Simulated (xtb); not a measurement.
xtb 6.7.1, GFN2-xTB: Pb(HMDS)2 (C[Si](C)(C)[N]([Pb][N]([Si](C)(C)C)[Si](C)(C)C)[Si](C)(C)C), 55 atoms. The geometry is a generated start, not checked to be a minimum at this level.

```yaml
method: GFN2-xTB
"--acc": 1 (default)
"--etemp (K)": 300 (default)
detailed input (--input): "none: ANC optimiser, Lindh (1995) Hessian, microcycle=20, maxdispl=1.0, hlow=0.01 (default)"
basis_functions: 136
valence_electrons: 114
```

The structure is relaxed from this start with --opt LEVEL for the levels crude, sloppy, loose, lax, normal, tight, vtight, extreme, once each. Up to the end of the extreme run atoms move by at most 2.1 Å along an axis.

Task: Which level is enough to come within 1 meV of the tightest end point?

Result: tight: 184 cycles against 207, ending 0.19 meV above.

```tsv
level	cycles	energy above the extreme run (meV)	gradient norm (eV/Å)
crude	1	220	0.17
sloppy	1	220	0.17
loose	1	220	0.17
lax	22	180	0.052
normal	40	170	0.018
tight	184	0.19	0.0061
vtight	203	under 0.01	0.0011
extreme	207	—	0.0023
```
